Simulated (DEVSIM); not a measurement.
# abrupt In0.49Ga0.51P p-n junction

System: abrupt In0.49Ga0.51P p-n junction, at 300 K.

```
layer (left to right)       material  thickness (μm)  Nd (cm⁻³)  Na (cm⁻³)   τn (s)   τp (s)
---------------------  -------------  --------------  ---------  ---------  -------  -------
1                      In0.49Ga0.51P           0.370          -     2.7e15  9.9e-12  3.3e-10
2                      In0.49Ga0.51P           0.470     1.7e15          -  3.3e-10  3.3e-10
```

Left contact: ohmic. Right contact: ohmic. Voltage is applied to the left contact. Recombination: SRH at mid-gap, radiative. Mobility is μmin + (μ − μmin)/(1 + (N/Nref)^α).

This is a model device: material constants are rounded textbook-type values typed into the input, and sizes, dopings and lifetimes were drawn at random. Values at 300 K.

```
parameter      In0.49Ga0.51P
-------------  -------------
gap (eV)                1.89
affinity (eV)              4
permittivity            11.8
Nc (cm⁻³)               9e17
Nv (cm⁻³)             1.3e19
μn (cm²/Vs)             1500
μp (cm²/Vs)               80
μn,min                   400
μp,min                    15
Nref,n                  2e16
Nref,p                1.5e17
αn                       0.7
αp                       0.8
B (cm³/s)              1e-10
```

Simulated with DEVSIM: 1D drift-diffusion, Boltzmann statistics, complete ionisation; no tunnelling, impact ionisation, image-force lowering or self-heating.

```yaml
potential_step_across_the_device_at_zero_bias: 1.509 V
largest_field_in_the_device_at_zero_bias: 25000 V/cm
Dark forward voltage at 1 A/cm²: 1.311 V
Dark forward voltage at 100 A/cm²: 1.505 V
```

Dark forward current:

(V (V), J (A/cm²)): (0.05, 8.6e-13); (0.15, 8.8e-12); (0.25, 7.0e-11); (0.35, 5.4e-10); (0.45, 4.3e-9); (0.50, 1.2e-8); (0.60, 1.0e-7); (0.70, 8.4e-7); (0.80, 7.3e-6); (0.90, 6.6e-5); (1.00, 0.00062); (1.10, 0.0061); (1.20, 0.065); (1.30, 0.76); (1.40, 9.6); (1.45, 32); (1.55, 220); (1.65, 730); (1.75, 1500); (1.85, 2300)
